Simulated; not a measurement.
Data:

```yaml
crystal:
  lattice:
    - [-0.08335, 3.06793, 3.09200]
    - [3.06793, -0.08335, 3.09200]
    - [2.98458, 2.98458, 0.00000]
  atoms:
    - { symbol: Pb, position: [0.00000, 0.00000, 0.00000] }
    - { symbol: Se, position: [0.50000, 0.50000, 0.50000] }
```

All values below come from r2SCAN with spin-orbit coupling, rigid bands (plane waves, PAW). Condition of this run: uniaxial stress along [110] of 2 GPa (compression positive) (the target of the relaxation). How the cell was made: cell and atoms relaxed with r2SCAN, then loaded as said.

Task: Is this a good metal at this level?

Result: No. No gap is resolved, and few carriers conduct, as in a semimetal or a zero-gap semiconductor. N(E_F) = 0.0122 states/eV a cell at 300 K and the Drude plasma energy along the best axis is 0.39 eV, several times under that of a simple or noble metal.
